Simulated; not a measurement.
Defect migration in fcc Cu: Ag-vacancy pair (Ag on one host Cu site, one Cu site vacant), neutral cell. Level of theory: PBE, PAW (plane waves to 420 eV).

Cell of 32 host sites held at the relaxed PBE lattice; a 2×2×2 k-point mesh shifted by half a step; Fermi-Dirac width 0.10 eV, spin-restricted; finite-size errors left in. No zero-point or tunnelling terms. Forms of the defect that were not tried may lie lower.

Barriers: single points on a 4×4×4 k-point mesh shifted by half a step at the bands' geometries (they differ from the bands' own by up to 0.19 eV, and are uncertain by about as much).

The step: direct exchange of Ag with the vacancy (Ag-vacancy distance between ideal sites 2.57 Å throughout); the atom moves 2.22 Å along (0.00, 0.43, 0.43) of the unit cell; the moving atom starts with neighbours 4 Cu at 2.58, 2 Cu at 2.63, 4 Cu at 2.68, Cu at 2.75 Å and ends with 4 Cu at 2.58, 2 Cu at 2.63, 4 Cu at 2.68, Cu at 2.75 Å.

Q: Estimate the migration barrier of this step that PBE, PAW returns for this input.

A: 0.60 eV, the same both ways. At the saddle the moving atom has neighbours 4 Cu at 2.49, 4 Cu at 2.83 Å. The saddle point's order was not checked, and it lies on a symmetry element of the cell, where a band can be held.
